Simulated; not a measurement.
Consider a 16-atom cell of (Cu,Ag)2ZnSnSe4 started in the kesterite structure, site fractions Cu 0.500, Ag 0.500, short-range order 0.00 in the first shell of the mixed sites (0 is random, a negative value favours unlike neighbours) but 1.00 in the second and fourth (like neighbours only), so that this small cell is one ordered arrangement and not a random alloy, space group P2 at the end. Its start:

```
CELL_PARAMETERS angstrom
      5.95151     0.00205     0.00000
      0.00205     5.94568     0.00000
      0.00000     0.00000    11.57944
ATOMIC_POSITIONS crystal
  Cu 0.00000 0.00000 0.00881
  Ag 0.50000 0.50000 0.49282
  Cu 0.00000 0.50000 0.24045
  Ag 0.50000 0.00000 0.75737
  Zn 0.50000 0.00000 0.24208
  Zn 0.00000 0.50000 0.75968
  Sn 0.00000 0.00000 0.49167
  Sn 0.50000 0.50000 0.00736
  Se 0.23248 0.75756 0.12845
  Se 0.76628 0.25779 0.62940
  Se 0.24358 0.25165 0.35419
  Se 0.77334 0.75190 0.88784
  Se 0.23372 0.74221 0.62940
  Se 0.76752 0.24244 0.12845
  Se 0.22666 0.24810 0.88784
  Se 0.75642 0.74835 0.35419
```

The mixing enthalpy is taken against the end members in the kesterite type (which need not be the stable form of Cu2SnZnSe4 and Ag2SnZnSe4), relaxed in the same cell and mesh.

Computed with PBE (plane waves to 420 eV, PAW). Spin–orbit coupling is left out. Its k-point mesh 4×4×2, Fermi–Dirac width 0.01 eV.

| end member | weight | volume per atom (Å³) |
|---|---|---|
| Cu2SnZnSe4 | 0.500 | 23.92 |
| Ag2SnZnSe4 | 0.500 | 27.23 |

Question: Predict the alloy's volume, bond lengths, mixing enthalpy and gap.

Answer: 
| Item | Value |
|---|---|
| volume per atom | 25.53 Å³ |
| Cu–Se bonds | 2.458 Å on average, from 2.450 to 2.466 (8) |
| Ag–Se bonds | 2.634 Å on average, from 2.630 to 2.637 (8) |
| Se–Zn bonds | 2.498 Å on average, from 2.493 to 2.508 (8) |
| Se–Sn bonds | 2.619 Å on average, from 2.601 to 2.633 (8) |
| mixing enthalpy per site of the mixed sublattice | 37 meV |
| departure of the mean lattice parameter from Vegard's line | under 0.15 %, inside the noise of the relaxations |
| PBE gap over the mesh and listed points off it | 0.05 eV, with inverted bands: PBE puts the s-like conduction state below the valence top at Γ, so this is a splitting among valence-type states and not the semiconductor's true gap |
